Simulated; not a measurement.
MoS₂ (P6₃/mmc, No. 194, 6 atoms in the cell; start mp-1018809), treated with PBE-D3(BJ) (PAW).

The layers are stacked with Mo directly above Mo, as in 2H-NbS₂, and not with Mo above S as in natural 2H molybdenite.

Rigid layers of the crystal as relaxed at this level are moved apart:

```
run   k mesh  layer repeat (Å)  energy against free layers (meV/Å²)  gap on the mesh (eV)
---  -------  ----------------  -----------------------------------  --------------------
1    12×12×4            6.3892                               -28.73                 1.116
2    12×12×4            6.5892                               -26.33                 1.256
3    12×12×4            6.9892                               -20.96                 1.483
4    12×12×2            7.5892                               -14.10                 1.636
5    12×12×2            9.5892                                -4.03                 1.763
```

The energy is still falling at the shortest layer repeat run, 6.39 Å, so the minimum lies at a shorter repeat, outside this range.

Spin–orbit coupling is not included.

A start named mp-… is a Materials Project structure, which need not be a measured phase.
